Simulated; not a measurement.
## Mo, response to strain

Consider Mo in the bcc (W type) structure (space group Im-3m, No. 229; a = 3.151 Å; relaxed with 0.1 eV smearing). Axes: x, y, z lie along the cube axes.

Strains are applied to the cell, with all other cell strains held at zero, and any free atomic positions relax.

Computed with plane-wave PAW DFT at the r2SCAN level (unnamed code 500 eV), no spin-orbit coupling.

Candidates:
(a) uniaxial strain ε_zz = +2.00 %
(b) uniaxial strain ε_zz = +0.50 %
(c) uniaxial strain ε_zz = +1.00 %
(d) uniaxial strain ε_zz = +2.50 %

Notes on the quantities. energy relative to the base: free energy F.

### Question
Estimate the energy of each relative to the base, in meV/atom, and list them from the lowest.

### Answer
(b) uniaxial strain ε_zz = +0.50 % (+0.6 meV/atom), (c) uniaxial strain ε_zz = +1.00 % (+2.3 meV/atom), (a) uniaxial strain ε_zz = +2.00 % (+9.2 meV/atom), (d) uniaxial strain ε_zz = +2.50 % (+14 meV/atom)

Stability against distortions was not tested. The final runs are not spin-polarised.
